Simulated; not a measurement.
Cell and atoms of liquid or glassy (it is in mid-quench) silicon (Si96): The frame is taken from the quench, at a set temperature of 1377 K (mean kinetic temperature of the ramp that ends there 1409 K), run with the CHGNet potential and a short-range wall. The volume is set by the preparation, not predicted. It is a model cell: composition and starting density were chosen by hand, and all elements were melted together. Levels lie close to the Fermi energy in this frame, and no moments were tried. The stretch lasted under a few ps.

```yaml
crystal:
  lattice:
    - [12.65321, 0.00000, 0.00000]
    - [0.00000, 12.65321, 0.00000]
    - [0.00000, 0.00000, 12.65321]
  atoms:
    - { symbol: Si, position: [0.13931, 0.17002, 0.15237] }
    - { symbol: Si, position: [0.22445, 0.85216, 0.92405] }
    - { symbol: Si, position: [0.51342, 0.91524, 0.56494] }
    - { symbol: Si, position: [0.83387, 0.91053, 0.00609] }
    - { symbol: Si, position: [0.06407, 0.41629, 0.11333] }
    - { symbol: Si, position: [0.23153, 0.28813, 0.57220] }
    - { symbol: Si, position: [0.52191, 0.41645, 0.41750] }
    - { symbol: Si, position: [0.34831, 0.15164, 0.65377] }
    - { symbol: Si, position: [0.94876, 0.78479, 0.70868] }
    - { symbol: Si, position: [0.66060, 0.51354, 0.32591] }
    - { symbol: Si, position: [0.64745, 0.69988, 0.86399] }
    - { symbol: Si, position: [0.62234, 0.35331, 0.63021] }
    - { symbol: Si, position: [0.64781, 0.54210, 0.63131] }
    - { symbol: Si, position: [0.60411, 0.76625, 0.24045] }
    - { symbol: Si, position: [0.46870, 0.63919, 0.92375] }
    - { symbol: Si, position: [0.92397, 0.21056, 0.00673] }
    - { symbol: Si, position: [0.45108, 0.58291, 0.70294] }
    - { symbol: Si, position: [0.29061, 0.92180, 0.56326] }
    - { symbol: Si, position: [0.80816, 0.07154, 0.75378] }
    - { symbol: Si, position: [0.30980, 0.49804, 0.81542] }
    - { symbol: Si, position: [0.24067, 0.51224, 0.53307] }
    - { symbol: Si, position: [0.61903, 0.72589, 0.05075] }
    - { symbol: Si, position: [0.06944, 0.87222, 0.86342] }
    - { symbol: Si, position: [0.22120, 0.66010, 0.83815] }
    - { symbol: Si, position: [0.93661, 0.13967, 0.18152] }
    - { symbol: Si, position: [0.98622, 0.31195, 0.30422] }
    - { symbol: Si, position: [0.96424, 0.65449, 0.31669] }
    - { symbol: Si, position: [0.56732, 0.73879, 0.61049] }
    - { symbol: Si, position: [0.07907, 0.63946, 0.72972] }
    - { symbol: Si, position: [0.94880, 0.03318, 0.92094] }
    - { symbol: Si, position: [0.33892, 0.62840, 0.42696] }
    - { symbol: Si, position: [0.71657, 0.91392, 0.86059] }
    - { symbol: Si, position: [0.19568, 0.05743, 0.71216] }
    - { symbol: Si, position: [0.15415, 0.89333, 0.27510] }
    - { symbol: Si, position: [0.50205, 0.32634, 0.18549] }
    - { symbol: Si, position: [0.84073, 0.61714, 0.63409] }
    - { symbol: Si, position: [0.13379, 0.29966, 0.79454] }
    - { symbol: Si, position: [0.88031, 0.96892, 0.18678] }
    - { symbol: Si, position: [0.87830, 0.47701, 0.76174] }
    - { symbol: Si, position: [0.87678, 0.36938, 0.13174] }
    - { symbol: Si, position: [0.45090, 0.23819, 0.38558] }
    - { symbol: Si, position: [0.01147, 0.94390, 0.50774] }
    - { symbol: Si, position: [0.76077, 0.65806, 0.15994] }
    - { symbol: Si, position: [0.75561, 0.38406, 0.98398] }
    - { symbol: Si, position: [0.72173, 0.95459, 0.59027] }
    - { symbol: Si, position: [0.44458, 0.09283, 0.48637] }
    - { symbol: Si, position: [0.47418, 0.07111, 0.80404] }
    - { symbol: Si, position: [0.31894, 0.89654, 0.73752] }
    - { symbol: Si, position: [0.19046, 0.37707, 0.25139] }
    - { symbol: Si, position: [0.14737, 0.71868, 0.28721] }
    - { symbol: Si, position: [0.94623, 0.48083, 0.56232] }
    - { symbol: Si, position: [0.96715, 0.87735, 0.32385] }
    - { symbol: Si, position: [0.85038, 0.28091, 0.80958] }
    - { symbol: Si, position: [0.94364, 0.58773, 0.14884] }
    - { symbol: Si, position: [0.10931, 0.11785, 0.34703] }
    - { symbol: Si, position: [0.01609, 0.99665, 0.71932] }
    - { symbol: Si, position: [0.04279, 0.29740, 0.47382] }
    - { symbol: Si, position: [0.26849, 0.15153, 0.87366] }
    - { symbol: Si, position: [0.28065, 0.99651, 0.37299] }
    - { symbol: Si, position: [0.33972, 0.98981, 0.95263] }
    - { symbol: Si, position: [0.39011, 0.48606, 0.98915] }
    - { symbol: Si, position: [0.33501, 0.71013, 0.70907] }
    - { symbol: Si, position: [0.51415, 0.87158, 0.92291] }
    - { symbol: Si, position: [0.52865, 0.12214, 0.26123] }
    - { symbol: Si, position: [0.36484, 0.03195, 0.19128] }
    - { symbol: Si, position: [0.12207, 0.45528, 0.66588] }
    - { symbol: Si, position: [0.62160, 0.48314, 0.15354] }
    - { symbol: Si, position: [0.85610, 0.75550, 0.86762] }
    - { symbol: Si, position: [0.51387, 0.87941, 0.11921] }
    - { symbol: Si, position: [0.29528, 0.33249, 0.06191] }
    - { symbol: Si, position: [0.70325, 0.41132, 0.80419] }
    - { symbol: Si, position: [0.67296, 0.83039, 0.41978] }
    - { symbol: Si, position: [0.07777, 0.49633, 0.38799] }
    - { symbol: Si, position: [0.05516, 0.61171, 0.93362] }
    - { symbol: Si, position: [0.48219, 0.94006, 0.33571] }
    - { symbol: Si, position: [0.69251, 0.65104, 0.46372] }
    - { symbol: Si, position: [0.97255, 0.29085, 0.65693] }
    - { symbol: Si, position: [0.52781, 0.22700, 0.01679] }
    - { symbol: Si, position: [0.12057, 0.83010, 0.62483] }
    - { symbol: Si, position: [0.47383, 0.30084, 0.78277] }
    - { symbol: Si, position: [0.36905, 0.77842, 0.03605] }
    - { symbol: Si, position: [0.68791, 0.31380, 0.42213] }
    - { symbol: Si, position: [0.72076, 0.34298, 0.23385] }
    - { symbol: Si, position: [0.32195, 0.21776, 0.23715] }
    - { symbol: Si, position: [0.05043, 0.40390, 0.93017] }
    - { symbol: Si, position: [0.62308, 0.15124, 0.85579] }
    - { symbol: Si, position: [0.04512, 0.11149, 0.53674] }
    - { symbol: Si, position: [0.58705, 0.36649, 0.93942] }
    - { symbol: Si, position: [0.86430, 0.50146, 0.33104] }
    - { symbol: Si, position: [0.79745, 0.78863, 0.28737] }
    - { symbol: Si, position: [0.18708, 0.00197, 0.10007] }
    - { symbol: Si, position: [0.86622, 0.56402, 0.95161] }
    - { symbol: Si, position: [0.48754, 0.74784, 0.44233] }
    - { symbol: Si, position: [0.21789, 0.68478, 0.54740] }
    - { symbol: Si, position: [0.38687, 0.42802, 0.59863] }
    - { symbol: Si, position: [0.57541, 0.05800, 0.08307] }
```

Calculation: PBE, scalar-relativistic without spin-orbit coupling (plane waves to 420 eV, PAW). Sampling: one k-point at (1/4, 1/4, 1/4); Fermi-Dirac width 0.1 eV; no spin polarisation. One k-point is coarse where levels lie close to the Fermi energy, as here: forces can move by some tenths of an eV/Å on a denser mesh.

Question: What static pressure (without the ions' kinetic part) does the frame have on this sampling and cutoff?

Answer: -2.91 GPa

Question: Give the DFT forces beside those of the CHGNet potential, and the mean absolute difference of the components.

Answer: 
```json
[
 {"atom": "Si1", "Fx": "-0.82", "Fy": "0.82", "Fz": "0.38", "Fx CHGNet": "-0.66", "Fy CHGNet": "0.69", "Fz CHGNet": "0.51"},
 {"atom": "Si2", "Fx": "2.29", "Fy": "-1.34", "Fz": "1.04", "Fx CHGNet": "2.65", "Fy CHGNet": "-1.14", "Fz CHGNet": "0.51"},
 {"atom": "Si3", "Fx": "0.12", "Fy": "0.96", "Fz": "-0.22", "Fx CHGNet": "0.12", "Fy CHGNet": "0.61", "Fz CHGNet": "-0.22"},
 {"atom": "Si4", "Fx": "0.41", "Fy": "-0.35", "Fz": "0.19", "Fx CHGNet": "0.56", "Fy CHGNet": "-0.10", "Fz CHGNet": "0.11"},
 {"atom": "Si5", "Fx": "0.00", "Fy": "0.28", "Fz": "0.50", "Fx CHGNet": "-0.26", "Fy CHGNet": "0.38", "Fz CHGNet": "0.62"},
 {"atom": "Si6", "Fx": "-0.05", "Fy": "0.29", "Fz": "0.21", "Fx CHGNet": "-0.11", "Fy CHGNet": "0.33", "Fz CHGNet": "0.19"},
 {"atom": "Si7", "Fx": "-0.75", "Fy": "-0.45", "Fz": "0.60", "Fx CHGNet": "-0.52", "Fy CHGNet": "-0.67", "Fz CHGNet": "0.99"},
 {"atom": "Si8", "Fx": "0.58", "Fy": "0.06", "Fz": "-0.09", "Fx CHGNet": "0.63", "Fy CHGNet": "0.18", "Fz CHGNet": "-0.08"},
 {"atom": "Si9", "Fx": "-0.32", "Fy": "-0.48", "Fz": "-0.50", "Fx CHGNet": "-0.03", "Fy CHGNet": "-0.61", "Fz CHGNet": "-0.18"},
 {"atom": "Si10", "Fx": "0.47", "Fy": "0.46", "Fz": "1.28", "Fx CHGNet": "0.62", "Fy CHGNet": "0.49", "Fz CHGNet": "1.53"},
 {"atom": "Si11", "Fx": "0.01", "Fy": "0.48", "Fz": "-0.29", "Fx CHGNet": "0.36", "Fy CHGNet": "0.47", "Fz CHGNet": "0.01"},
 {"atom": "Si12", "Fx": "-0.28", "Fy": "-0.21", "Fz": "-0.20", "Fx CHGNet": "-0.43", "Fy CHGNet": "-0.01", "Fz CHGNet": "0.38"},
 {"atom": "Si13", "Fx": "0.18", "Fy": "0.78", "Fz": "0.31", "Fx CHGNet": "0.16", "Fy CHGNet": "0.68", "Fz CHGNet": "-0.28"},
 {"atom": "Si14", "Fx": "-0.65", "Fy": "0.02", "Fz": "0.76", "Fx CHGNet": "-0.36", "Fy CHGNet": "0.11", "Fz CHGNet": "0.67"},
 {"atom": "Si15", "Fx": "0.17", "Fy": "0.65", "Fz": "-0.04", "Fx CHGNet": "0.11", "Fy CHGNet": "0.93", "Fz CHGNet": "-0.25"},
 {"atom": "Si16", "Fx": "0.23", "Fy": "0.12", "Fz": "-0.83", "Fx CHGNet": "-0.07", "Fy CHGNet": "0.38", "Fz CHGNet": "-0.43"},
 {"atom": "Si17", "Fx": "1.80", "Fy": "-1.55", "Fz": "-0.02", "Fx CHGNet": "2.09", "Fy CHGNet": "-1.55", "Fz CHGNet": "0.04"},
 {"atom": "Si18", "Fx": "-0.07", "Fy": "0.63", "Fz": "-1.48", "Fx CHGNet": "-0.17", "Fy CHGNet": "0.29", "Fz CHGNet": "-1.45"},
 {"atom": "Si19", "Fx": "-0.14", "Fy": "-0.16", "Fz": "0.48", "Fx CHGNet": "0.07", "Fy CHGNet": "-0.47", "Fz CHGNet": "0.70"},
 {"atom": "Si20", "Fx": "0.24", "Fy": "-0.72", "Fz": "0.06", "Fx CHGNet": "0.58", "Fy CHGNet": "-0.44", "Fz CHGNet": "-0.04"},
 {"atom": "Si21", "Fx": "-1.20", "Fy": "-1.65", "Fz": "-0.95", "Fx CHGNet": "-0.87", "Fy CHGNet": "-1.92", "Fz CHGNet": "-0.77"},
 {"atom": "Si22", "Fx": "0.16", "Fy": "-0.33", "Fz": "-0.36", "Fx CHGNet": "0.11", "Fy CHGNet": "-0.19", "Fz CHGNet": "-0.46"},
 {"atom": "Si23", "Fx": "-3.38", "Fy": "0.60", "Fz": "-0.75", "Fx CHGNet": "-3.58", "Fy CHGNet": "0.64", "Fz CHGNet": "-1.21"},
 {"atom": "Si24", "Fx": "-0.15", "Fy": "0.48", "Fz": "1.86", "Fx CHGNet": "-0.23", "Fy CHGNet": "0.51", "Fz CHGNet": "1.59"},
 {"atom": "Si25", "Fx": "0.96", "Fy": "1.29", "Fz": "0.37", "Fx CHGNet": "1.11", "Fy CHGNet": "1.24", "Fz CHGNet": "0.24"},
 {"atom": "Si26", "Fx": "-0.18", "Fy": "0.20", "Fz": "-1.31", "Fx CHGNet": "-0.16", "Fy CHGNet": "0.36", "Fz CHGNet": "-1.25"},
 {"atom": "Si27", "Fx": "0.98", "Fy": "1.26", "Fz": "0.82", "Fx CHGNet": "0.80", "Fy CHGNet": "1.54", "Fz CHGNet": "0.71"},
 {"atom": "Si28", "Fx": "0.51", "Fy": "-0.63", "Fz": "0.87", "Fx CHGNet": "0.13", "Fy CHGNet": "-0.70", "Fz CHGNet": "0.61"},
 {"atom": "Si29", "Fx": "-1.03", "Fy": "-0.54", "Fz": "-0.38", "Fx CHGNet": "-0.87", "Fy CHGNet": "-0.07", "Fz CHGNet": "-0.17"},
 {"atom": "Si30", "Fx": "0.06", "Fy": "0.24", "Fz": "-0.40", "Fx CHGNet": "-0.16", "Fy CHGNet": "-0.08", "Fz CHGNet": "-0.80"},
 {"atom": "Si31", "Fx": "0.21", "Fy": "0.38", "Fz": "-1.73", "Fx CHGNet": "0.65", "Fy CHGNet": "0.38", "Fz CHGNet": "-1.40"},
 {"atom": "Si32", "Fx": "-0.24", "Fy": "0.26", "Fz": "-0.26", "Fx CHGNet": "-0.33", "Fy CHGNet": "-0.08", "Fz CHGNet": "-0.43"},
 {"atom": "Si33", "Fx": "0.14", "Fy": "0.11", "Fz": "0.14", "Fx CHGNet": "0.52", "Fy CHGNet": "-0.21", "Fz CHGNet": "0.23"},
 {"atom": "Si34", "Fx": "0.05", "Fy": "1.68", "Fz": "-0.60", "Fx CHGNet": "-0.37", "Fy CHGNet": "1.87", "Fz CHGNet": "-0.81"},
 {"atom": "Si35", "Fx": "-0.09", "Fy": "0.02", "Fz": "-0.26", "Fx CHGNet": "-0.17", "Fy CHGNet": "-0.36", "Fz CHGNet": "-0.06"},
 {"atom": "Si36", "Fx": "-0.58", "Fy": "0.44", "Fz": "-0.27", "Fx CHGNet": "-0.52", "Fy CHGNet": "0.40", "Fz CHGNet": "0.00"},
 {"atom": "Si37", "Fx": "0.03", "Fy": "0.36", "Fz": "-0.76", "Fx CHGNet": "-0.20", "Fy CHGNet": "0.30", "Fz CHGNet": "-0.67"},
 {"atom": "Si38", "Fx": "-0.76", "Fy": "-1.12", "Fz": "-0.29", "Fx CHGNet": "-0.69", "Fy CHGNet": "-0.94", "Fz CHGNet": "-0.17"},
 {"atom": "Si39", "Fx": "0.41", "Fy": "0.16", "Fz": "0.35", "Fx CHGNet": "0.21", "Fy CHGNet": "0.19", "Fz CHGNet": "0.50"},
 {"atom": "Si40", "Fx": "0.28", "Fy": "-0.07", "Fz": "0.44", "Fx CHGNet": "0.53", "Fy CHGNet": "0.08", "Fz CHGNet": "0.13"},
 {"atom": "Si41", "Fx": "0.16", "Fy": "1.41", "Fz": "-0.46", "Fx CHGNet": "-0.20", "Fy CHGNet": "1.71", "Fz CHGNet": "-0.90"},
 {"atom": "Si42", "Fx": "-0.45", "Fy": "-1.83", "Fz": "-0.42", "Fx CHGNet": "-0.65", "Fy CHGNet": "-2.00", "Fz CHGNet": "-0.48"},
 {"atom": "Si43", "Fx": "-0.23", "Fy": "-0.71", "Fz": "-0.40", "Fx CHGNet": "-0.32", "Fy CHGNet": "-0.65", "Fz CHGNet": "-0.34"},
 {"atom": "Si44", "Fx": "1.89", "Fy": "0.39", "Fz": "1.03", "Fx CHGNet": "2.28", "Fy CHGNet": "0.45", "Fz CHGNet": "0.81"},
 {"atom": "Si45", "Fx": "-0.60", "Fy": "-0.71", "Fz": "0.13", "Fx CHGNet": "-0.59", "Fy CHGNet": "-0.29", "Fz CHGNet": "0.14"},
 {"atom": "Si46", "Fx": "-0.58", "Fy": "-1.61", "Fz": "1.01", "Fx CHGNet": "-0.43", "Fy CHGNet": "-1.59", "Fz CHGNet": "1.18"},
 {"atom": "Si47", "Fx": "-2.06", "Fy": "-0.74", "Fz": "-0.61", "Fx CHGNet": "-1.94", "Fy CHGNet": "-0.43", "Fz CHGNet": "-0.46"},
 {"atom": "Si48", "Fx": "0.55", "Fy": "0.07", "Fz": "1.55", "Fx CHGNet": "0.20", "Fy CHGNet": "0.18", "Fz CHGNet": "1.88"},
 {"atom": "Si49", "Fx": "-0.64", "Fy": "-0.06", "Fz": "0.08", "Fx CHGNet": "-0.44", "Fy CHGNet": "-0.28", "Fz CHGNet": "-0.26"},
 {"atom": "Si50", "Fx": "0.31", "Fy": "-1.55", "Fz": "0.72", "Fx CHGNet": "-0.06", "Fy CHGNet": "-1.95", "Fz CHGNet": "0.48"},
 {"atom": "Si51", "Fx": "0.67", "Fy": "-0.67", "Fz": "-0.34", "Fx CHGNet": "0.66", "Fy CHGNet": "-0.67", "Fz CHGNet": "-0.06"},
 {"atom": "Si52", "Fx": "0.74", "Fy": "-0.02", "Fz": "0.45", "Fx CHGNet": "1.00", "Fy CHGNet": "0.04", "Fz CHGNet": "0.48"},
 {"atom": "Si53", "Fx": "-0.23", "Fy": "-0.55", "Fz": "0.54", "Fx CHGNet": "-0.04", "Fy CHGNet": "-0.41", "Fz CHGNet": "0.18"},
 {"atom": "Si54", "Fx": "-0.09", "Fy": "-1.22", "Fz": "-1.33", "Fx CHGNet": "0.01", "Fy CHGNet": "-1.11", "Fz CHGNet": "-1.22"},
 {"atom": "Si55", "Fx": "0.33", "Fy": "-0.30", "Fz": "-0.06", "Fx CHGNet": "0.32", "Fy CHGNet": "-0.02", "Fz CHGNet": "0.07"},
 {"atom": "Si56", "Fx": "-0.65", "Fy": "0.25", "Fz": "0.16", "Fx CHGNet": "-0.69", "Fy CHGNet": "0.01", "Fz CHGNet": "0.42"},
 {"atom": "Si57", "Fx": "0.74", "Fy": "-0.06", "Fz": "0.77", "Fx CHGNet": "0.71", "Fy CHGNet": "-0.33", "Fz CHGNet": "1.09"},
 {"atom": "Si58", "Fx": "0.05", "Fy": "0.40", "Fz": "-0.37", "Fx CHGNet": "0.01", "Fy CHGNet": "0.15", "Fz CHGNet": "-0.64"},
 {"atom": "Si59", "Fx": "0.36", "Fy": "0.26", "Fz": "0.56", "Fx CHGNet": "0.00", "Fy CHGNet": "0.19", "Fz CHGNet": "0.29"},
 {"atom": "Si60", "Fx": "0.79", "Fy": "0.90", "Fz": "0.14", "Fx CHGNet": "0.55", "Fy CHGNet": "0.80", "Fz CHGNet": "0.10"},
 {"atom": "Si61", "Fx": "0.25", "Fy": "-0.99", "Fz": "-0.05", "Fx CHGNet": "0.09", "Fy CHGNet": "-0.85", "Fz CHGNet": "0.19"},
 {"atom": "Si62", "Fx": "-0.72", "Fy": "1.57", "Fz": "-1.18", "Fx CHGNet": "-1.30", "Fy CHGNet": "1.74", "Fz CHGNet": "-1.30"},
 {"atom": "Si63", "Fx": "0.42", "Fy": "0.07", "Fz": "-0.76", "Fx CHGNet": "0.26", "Fy CHGNet": "0.21", "Fz CHGNet": "-0.46"},
 {"atom": "Si64", "Fx": "0.32", "Fy": "-0.41", "Fz": "-0.44", "Fx CHGNet": "0.47", "Fy CHGNet": "-0.35", "Fz CHGNet": "-0.23"},
 {"atom": "Si65", "Fx": "0.19", "Fy": "-0.06", "Fz": "-0.24", "Fx CHGNet": "-0.04", "Fy CHGNet": "-0.04", "Fz CHGNet": "-0.05"},
 {"atom": "Si66", "Fx": "-0.48", "Fy": "-0.17", "Fz": "0.67", "Fx CHGNet": "-0.56", "Fy CHGNet": "-0.09", "Fz CHGNet": "0.34"},
 {"atom": "Si67", "Fx": "-0.36", "Fy": "0.29", "Fz": "-1.49", "Fx CHGNet": "-0.12", "Fy CHGNet": "0.16", "Fz CHGNet": "-1.52"},
 {"atom": "Si68", "Fx": "-0.38", "Fy": "-0.01", "Fz": "1.12", "Fx CHGNet": "-0.76", "Fy CHGNet": "-0.08", "Fz CHGNet": "1.00"},
 {"atom": "Si69", "Fx": "-0.40", "Fy": "0.24", "Fz": "0.38", "Fx CHGNet": "-0.28", "Fy CHGNet": "0.13", "Fz CHGNet": "0.02"},
 {"atom": "Si70", "Fx": "0.11", "Fy": "-0.43", "Fz": "0.37", "Fx CHGNet": "-0.01", "Fy CHGNet": "-0.36", "Fz CHGNet": "0.58"},
 {"atom": "Si71", "Fx": "0.23", "Fy": "0.12", "Fz": "-1.66", "Fx CHGNet": "0.07", "Fy CHGNet": "-0.03", "Fz CHGNet": "-1.50"},
 {"atom": "Si72", "Fx": "0.17", "Fy": "1.12", "Fz": "0.61", "Fx CHGNet": "0.13", "Fy CHGNet": "0.72", "Fz CHGNet": "0.35"},
 {"atom": "Si73", "Fx": "0.43", "Fy": "-0.61", "Fz": "0.39", "Fx CHGNet": "0.19", "Fy CHGNet": "-0.24", "Fz CHGNet": "0.33"},
 {"atom": "Si74", "Fx": "-0.13", "Fy": "-0.55", "Fz": "-0.07", "Fx CHGNet": "-0.20", "Fy CHGNet": "-0.79", "Fz CHGNet": "-0.37"},
 {"atom": "Si75", "Fx": "-0.29", "Fy": "-0.06", "Fz": "0.35", "Fx CHGNet": "-0.23", "Fy CHGNet": "0.01", "Fz CHGNet": "0.33"},
 {"atom": "Si76", "Fx": "-0.04", "Fy": "-0.78", "Fz": "0.75", "Fx CHGNet": "-0.07", "Fy CHGNet": "-0.60", "Fz CHGNet": "0.79"},
 {"atom": "Si77", "Fx": "0.32", "Fy": "0.45", "Fz": "0.33", "Fx CHGNet": "0.27", "Fy CHGNet": "0.27", "Fz CHGNet": "0.38"},
 {"atom": "Si78", "Fx": "-1.29", "Fy": "-1.88", "Fz": "0.95", "Fx CHGNet": "-1.29", "Fy CHGNet": "-2.11", "Fz CHGNet": "1.05"},
 {"atom": "Si79", "Fx": "0.00", "Fy": "0.33", "Fz": "-0.64", "Fx CHGNet": "-0.10", "Fy CHGNet": "0.40", "Fz CHGNet": "-0.62"},
 {"atom": "Si80", "Fx": "0.14", "Fy": "-0.47", "Fz": "-0.86", "Fx CHGNet": "0.53", "Fy CHGNet": "-0.37", "Fz CHGNet": "-0.32"},
 {"atom": "Si81", "Fx": "0.21", "Fy": "-0.22", "Fz": "-0.33", "Fx CHGNet": "0.27", "Fy CHGNet": "-0.20", "Fz CHGNet": "-0.39"},
 {"atom": "Si82", "Fx": "-0.22", "Fy": "0.00", "Fz": "0.53", "Fx CHGNet": "-0.20", "Fy CHGNet": "0.36", "Fz CHGNet": "0.04"},
 {"atom": "Si83", "Fx": "-0.20", "Fy": "-0.46", "Fz": "0.07", "Fx CHGNet": "-0.26", "Fy CHGNet": "-0.33", "Fz CHGNet": "0.19"},
 {"atom": "Si84", "Fx": "-0.12", "Fy": "0.59", "Fz": "-0.26", "Fx CHGNet": "-0.16", "Fy CHGNet": "0.66", "Fz CHGNet": "-0.15"},
 {"atom": "Si85", "Fx": "-0.15", "Fy": "0.45", "Fz": "-0.26", "Fx CHGNet": "-0.13", "Fy CHGNet": "0.52", "Fz CHGNet": "-0.40"},
 {"atom": "Si86", "Fx": "1.24", "Fy": "0.67", "Fz": "-0.02", "Fx CHGNet": "1.04", "Fy CHGNet": "0.66", "Fz CHGNet": "0.44"},
 {"atom": "Si87", "Fx": "0.68", "Fy": "1.50", "Fz": "0.43", "Fx CHGNet": "0.53", "Fy CHGNet": "1.71", "Fz CHGNet": "0.22"},
 {"atom": "Si88", "Fx": "-1.83", "Fy": "1.90", "Fz": "-0.54", "Fx CHGNet": "-1.62", "Fy CHGNet": "1.97", "Fz CHGNet": "-1.28"},
 {"atom": "Si89", "Fx": "-0.30", "Fy": "-1.15", "Fz": "0.09", "Fx CHGNet": "-0.43", "Fy CHGNet": "-1.41", "Fz CHGNet": "-0.11"},
 {"atom": "Si90", "Fx": "0.30", "Fy": "0.63", "Fz": "-0.08", "Fx CHGNet": "0.72", "Fy CHGNet": "0.18", "Fz CHGNet": "0.04"},
 {"atom": "Si91", "Fx": "0.53", "Fy": "-1.30", "Fz": "0.09", "Fx CHGNet": "0.65", "Fy CHGNet": "-1.26", "Fz CHGNet": "0.24"},
 {"atom": "Si92", "Fx": "-0.02", "Fy": "0.10", "Fz": "-0.37", "Fx CHGNet": "0.08", "Fy CHGNet": "0.17", "Fz CHGNet": "-0.47"},
 {"atom": "Si93", "Fx": "-0.03", "Fy": "0.69", "Fz": "-1.01", "Fx CHGNet": "-0.11", "Fy CHGNet": "0.23", "Fz CHGNet": "-0.45"},
 {"atom": "Si94", "Fx": "-0.54", "Fy": "2.38", "Fz": "0.88", "Fx CHGNet": "-0.38", "Fy CHGNet": "2.23", "Fz CHGNet": "1.19"},
 {"atom": "Si95", "Fx": "1.45", "Fy": "-0.65", "Fz": "0.11", "Fx CHGNet": "1.22", "Fy CHGNet": "-0.56", "Fz CHGNet": "-0.08"},
 {"atom": "Si96", "Fx": "-0.13", "Fy": "0.01", "Fz": "0.32", "Fx CHGNet": "0.13", "Fy CHGNet": "0.00", "Fz CHGNet": "0.07"}
]
```
(forces in eV/Å)
Mean absolute difference 0.186 eV/Å against an r.m.s. DFT component of 0.75 eV/Å.
